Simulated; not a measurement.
## HfN: response to strain

Start from HfN in the rock salt structure (space group Fm-3m, No. 225; relaxed with 0.1 eV smearing).

```
HfN
1.0
    0.00000     2.25092     2.25092
    2.25092     0.00000     2.25092
    2.25092     2.25092     0.00000
Hf N
1 1
Direct
  0.00000   0.00000   0.00000
  0.50000   0.50000   0.50000
```

Cartesian axes are those of the cell as printed.

Strains are applied to the cell and any free atomic positions relax.

Computed with PBEsol (PAW; 420 eV plane waves; scalar-relativistic without spin-orbit coupling).

Candidates:
(a) uniaxial strain ε_zz = +0.50 %
(b) uniaxial strain ε_zz = +1.50 %
(c) uniaxial strain ε_zz = −1.00 %
(d) uniaxial strain ε_zz = −2.50 %
(e) uniaxial strain ε_zz = +2.50 %

Notes on the quantities. energy relative to the base: free energy F.

Question: Order them by energy relative to the base, lowest first.

Answer: (a) uniaxial strain ε_zz = +0.50 % (+0.5 meV/atom), (c) uniaxial strain ε_zz = −1.00 % (+2.3 meV/atom), (b) uniaxial strain ε_zz = +1.50 % (+4.8 meV/atom), (e) uniaxial strain ε_zz = +2.50 % (+13 meV/atom), (d) uniaxial strain ε_zz = −2.50 % (+16 meV/atom)

Stability against distortions was not tested. All final runs are without spin polarisation. An odd electron count without spin: HfN.
